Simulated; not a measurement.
An input (r2SCAN+rVV10 (PAW; 500 eV plane waves; scalar-relativistic without spin-orbit coupling)):

Input:
```yaml
crystal:
  lattice:
    - [3.6303250474, 0, 0]
    - [1.8151625237, 3.143953715, 0]
    - [0, 0, 17.8760014064]
  atoms:
    - { symbol: S, position: [0.6666666667, 0.6666666667, 0.4195569149] }
    - { symbol: Hf, position: [0, 0, 0.5] }
    - { symbol: S, position: [0.3333333333, 0.3333333333, 0.5804430851] }
basis: { ecutwfc: 500, ecutrho_ratio: 4, xc_grid: 4, fft_grid_basis: typed }
kpoints: { mp_grid: { grid: [10, 10, 1] } }
hamiltonian:
  xc: r2scan
  dispersion: rvv10
  pseudopotentials: { kind: paw }
scf: { occupations: { method: fermi_dirac, width: 0.05 } }
relax: { f_tol: 0.01, max_steps: 60, cell: { stress_tol: 0.02, fix: [c, alpha, beta] } }
output: { forces: true, stress: true }
checkpoint: { write: state.ck, write_every: 1000 }
```

**Question.** Which symmetry and how many k-points will the program report, and about how many plane waves at Γ?

**Answer.** Space group P-3m1 (ITA 164) with 12 operations, k-points 14 of 100, and 5225 plane waves at Γ.

Stability against distortions was not tested. The cell was made from HfS2 in the CdI2 type structure (space group P-3m1, No. 164; layered, stacked along the Cartesian z axis) by this change: a free-standing slab of 1 layer (3 atoms, 3 a layer) is cut normal to the stacking axis, with 15 Å of vacuum and the in-plane cell relaxed.
